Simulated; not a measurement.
Start of a relaxation of (GaN)3/(ZnO)5 wurtzite (10-10) superlattice on ZnO:

```yaml
crystal:
  lattice:
    - [3.27949, 0.00000, 0.00000]
    - [0.00000, 5.29381, 0.00000]
    - [0.00000, 0.00000, 22.43723]
  atoms:
    - { symbol: Ga, position: [0.00000, 0.00000, 0.00000] }
    - { symbol: N, position: [0.00000, 0.37600, 0.00000] }
    - { symbol: Ga, position: [0.50000, 0.50000, 0.04079] }
    - { symbol: N, position: [0.50000, 0.87600, 0.04079] }
    - { symbol: Ga, position: [0.50000, 0.00000, 0.12237] }
    - { symbol: N, position: [0.50000, 0.37600, 0.12237] }
    - { symbol: Ga, position: [0.00000, 0.50000, 0.16315] }
    - { symbol: N, position: [0.00000, 0.87600, 0.16315] }
    - { symbol: Ga, position: [0.00000, 0.00000, 0.24473] }
    - { symbol: N, position: [0.00000, 0.37600, 0.24473] }
    - { symbol: Ga, position: [0.50000, 0.50000, 0.28552] }
    - { symbol: N, position: [0.50000, 0.87600, 0.28552] }
    - { symbol: Zn, position: [0.50000, 0.00000, 0.36850] }
    - { symbol: O, position: [0.50000, 0.37600, 0.36850] }
    - { symbol: Zn, position: [0.00000, 0.50000, 0.41070] }
    - { symbol: O, position: [0.00000, 0.87600, 0.41070] }
    - { symbol: Zn, position: [0.00000, 0.00000, 0.49508] }
    - { symbol: O, position: [0.00000, 0.37600, 0.49508] }
    - { symbol: Zn, position: [0.50000, 0.50000, 0.53728] }
    - { symbol: O, position: [0.50000, 0.87600, 0.53728] }
    - { symbol: Zn, position: [0.50000, 0.00000, 0.62166] }
    - { symbol: O, position: [0.50000, 0.37600, 0.62166] }
    - { symbol: Zn, position: [0.00000, 0.50000, 0.66386] }
    - { symbol: O, position: [0.00000, 0.87600, 0.66386] }
    - { symbol: Zn, position: [0.00000, 0.00000, 0.74824] }
    - { symbol: O, position: [0.00000, 0.37600, 0.74824] }
    - { symbol: Zn, position: [0.50000, 0.50000, 0.79044] }
    - { symbol: O, position: [0.50000, 0.87600, 0.79044] }
    - { symbol: Zn, position: [0.50000, 0.00000, 0.87482] }
    - { symbol: O, position: [0.50000, 0.37600, 0.87482] }
    - { symbol: Zn, position: [0.00000, 0.50000, 0.91702] }
    - { symbol: O, position: [0.00000, 0.87600, 0.91702] }
```

Level of theory: PBE (plane waves to 420 eV, PAW). Spin–orbit coupling is left out. Its k-point mesh 7×5×1, Fermi–Dirac width 0.01 eV.

Held fixed: cell quantities a, b, angles; free forces relaxed under 0.02 eV/Å.

Task: What does it relax into, and how much energy is released?

Result: The energy falls by 0.223 eV, and the end has space group Pmn2_1, which the start had and the run cannot lower.

```yaml
crystal:
  lattice:
    - [3.27949, 0.00000, 0.00000]
    - [0.00000, 5.29381, 0.00000]
    - [0.00000, 0.00000, 22.49449]
  atoms:
    - { symbol: Ga, position: [0.00000, 0.99590, 0.00135] }
    - { symbol: N, position: [0.00000, 0.36396, 0.00205] }
    - { symbol: Ga, position: [0.50000, 0.48759, 0.04038] }
    - { symbol: N, position: [0.50000, 0.86384, 0.03879] }
    - { symbol: Ga, position: [0.50000, 0.98849, 0.12229] }
    - { symbol: N, position: [0.50000, 0.36440, 0.12379] }
    - { symbol: Ga, position: [0.00000, 0.48849, 0.16323] }
    - { symbol: N, position: [0.00000, 0.86440, 0.16173] }
    - { symbol: Ga, position: [0.00000, 0.98759, 0.24514] }
    - { symbol: N, position: [0.00000, 0.36384, 0.24673] }
    - { symbol: Ga, position: [0.50000, 0.49590, 0.28417] }
    - { symbol: N, position: [0.50000, 0.86396, 0.28347] }
    - { symbol: Zn, position: [0.50000, 0.99198, 0.36664] }
    - { symbol: O, position: [0.50000, 0.38360, 0.36681] }
    - { symbol: Zn, position: [0.00000, 0.50645, 0.41092] }
    - { symbol: O, position: [0.00000, 0.88486, 0.41224] }
    - { symbol: Zn, position: [0.00000, 0.00579, 0.49567] }
    - { symbol: O, position: [0.00000, 0.38566, 0.49457] }
    - { symbol: Zn, position: [0.50000, 0.50708, 0.53714] }
    - { symbol: O, position: [0.50000, 0.88576, 0.53806] }
    - { symbol: Zn, position: [0.50000, 0.00674, 0.62207] }
    - { symbol: O, position: [0.50000, 0.38590, 0.62122] }
    - { symbol: Zn, position: [0.00000, 0.50674, 0.66345] }
    - { symbol: O, position: [0.00000, 0.88590, 0.66430] }
    - { symbol: Zn, position: [0.00000, 0.00708, 0.74838] }
    - { symbol: O, position: [0.00000, 0.38576, 0.74746] }
    - { symbol: Zn, position: [0.50000, 0.50579, 0.78985] }
    - { symbol: O, position: [0.50000, 0.88566, 0.79095] }
    - { symbol: Zn, position: [0.50000, 0.00645, 0.87460] }
    - { symbol: O, position: [0.50000, 0.38486, 0.87328] }
    - { symbol: Zn, position: [0.00000, 0.49198, 0.91888] }
    - { symbol: O, position: [0.00000, 0.88360, 0.91871] }
```
